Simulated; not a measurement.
Worked example: self-consistent single point of LaAl2 (R3m, 6 atoms in the cell) in the unnamed code.

Method: PBEsol, default PAW files made with PBE (plane waves; the unnamed code).

The change in words: lattice scaled by 0.98; scf.occupations.width: 0.0073 Ry → 0.0037 Ry. Reference geometry:
```
CELL_PARAMETERS angstrom
      0.00000     4.04414     4.04414
      4.04414     0.00000     4.04414
      4.04414     4.04414     0.00000
ATOMIC_POSITIONS crystal
  La 0.00357 0.00357 0.00357
  La 0.25000 0.25000 0.25000
  Al 0.62500 0.62500 0.62500
  Al 0.12500 0.62500 0.62500
  Al 0.62500 0.62500 0.12500
  Al 0.62500 0.12500 0.62500
```

Reference input (self-consistent single point, DFT, PBEsol, plane waves, default PAW files made with PBE): basis.ecutwfc = 30.9 Ry; kpoints.mp_grid.grid = 7 7 7; hamiltonian.xc = pbesol; hamiltonian.pseudopotentials = {kind: paw} (the program's default PAW files); scf.occupations.method = fermi_dirac; scf.occupations.width = 0.0073 Ry. This run's input differs from it in these lines:

Unnamed-code input:
```diff
@@ -3,5 +3,5 @@
   lattice:
-    - [0.000000, 4.044143, 4.044143]
-    - [4.044143, 0.000000, 4.044143]
-    - [4.044143, 4.044143, 0.000000]
+    - [0.000000, 3.963260, 3.963260]
+    - [3.963260, 0.000000, 3.963260]
+    - [3.963260, 3.963260, 0.000000]
   atoms:
@@ -21,3 +21,3 @@
 scf:
-  occupations: { method: fermi_dirac, width: 0.0073 Ry }
+  occupations: { method: fermi_dirac, width: 0.0037 Ry }
 output:
```

Log, with long lists cut:

```
SCF iter   1: F=—  HF=-14423.672129 eV  |F-HF|=—  |Δ(HF+E_count)|=         —  Δρ=2.23e-3  dr2=4.62e-3  ethr=1.77e-3  ⟨swp⟩=6.7  Hψ=5809  notcnv=0  defer=2
all-band conjugate gradients solve this SCF's bands
preconditioner: auto → Kerker (q_TF=auto, 2.198 Å⁻¹)
SCF iter   2: F=—  HF=-14423.670092 eV  |F-HF|=—  |Δ(HF+E_count)|=   2.04e-3  Δρ=1.28e-3  dr2=1.40e-3  ethr=1.36e-5  ⟨swp⟩=2.2  Hψ=2333  notcnv=0  defer=2
SCF iter   3: F=—  HF=-14423.670111 eV  |F-HF|=—  |Δ(HF+E_count)|=   1.93e-5  Δρ=2.46e-4  dr2=1.56e-4  ethr=4.12e-6  ⟨swp⟩=3.3  Hψ=1968  notcnv=0  defer=2
SCF iter   4: F=—  HF=-14423.670092 eV  |F-HF|=—  |Δ(HF+E_count)|=   1.90e-5  Δρ=1.01e-4  dr2=3.20e-5  ethr=4.59e-7  ⟨swp⟩=1.8  Hψ=1154  notcnv=0  defer=2
SCF iter   5: F=—  HF=-14423.670131 eV  |F-HF|=—  |Δ(HF+E_count)|=   3.86e-5  Δρ=1.54e-5  dr2=2.65e-7  ethr=9.41e-8  ⟨swp⟩=2.0  Hψ=1406  notcnv=0  defer=2
SCF iter   6: F=-14423.670131 eV  HF=-14423.670131 eV  |F-HF|=2.44e-9  |Δ(HF+E_count)|=   1.20e-7  Δρ=2.81e-6  dr2=7.48e-9  ethr=2.94e-10  ⟨swp⟩=8.1  Hψ=4843  notcnv=0
SCF 1 converged in 6 iterations: F = -14423.670131 eV  dr2 = 7.48e-9
Free energy (F): -14423.670131 eV
Internal energy: -14423.633370 eV  (E = F + TS)
E sigma→0 (E₀):  -14423.651751 eV
Entropy (-TS):   -0.036761 eV (-6.127 meV/atom)
Fermi energy:    10.742490 eV
--- Forces (eV/Å), atoms counted from 1 ---
  atom   1  La    -0.14708448    -0.14708448    -0.14708448
  atom   2  La     0.01488334     0.01488334     0.01488334
  atom   3  Al     0.01461805     0.01461805     0.01461805
  atom   4  Al     0.05127894     0.03315131     0.03315131
  atom   5  Al     0.03315131     0.03315131     0.05127894
  atom   6  Al     0.03315131     0.05127894     0.03315131
--- Stress (GPa, compression-positive) ---
        3.942450      -0.130704      -0.130704
       -0.130704       3.942450      -0.130704
       -0.130704      -0.130704       3.942450
  P = ⅓ Tr σ = 3.9424 GPa (39.424 kbar)
  The stress holds the Pulay correction. Without it, at fixed plane waves, as pw.x and ABINIT print it: P = 3.9083 GPa
```

The run converged in 6 iterations. Against the reference run the free energy rises by 20.4 meV/atom (not by compression alone: the narrower smearing also raises it, as -TS goes from -20.6 to -6.1 meV/atom), the pressure goes from -0.67 to 3.94 GPa and the largest force goes from 0.228 to 0.255 eV/Å.

The starting cell comes from a database of computed structures (which also holds hypothetical and non-ambient phases and stackings), without a prior relaxation at this level. Its lattice was rescaled by up to half a per cent. One atom was moved a little off its site on purpose, which lowers the symmetry of the cubic Laves phase to R3m. For this run, on top of that: lattice scaled by 0.98. With a pressure of about 4 GPa the cell is away from its equilibrium volume at this level. The unnamed code's pressure includes its estimate of the finite-basis (Pulay) stress.
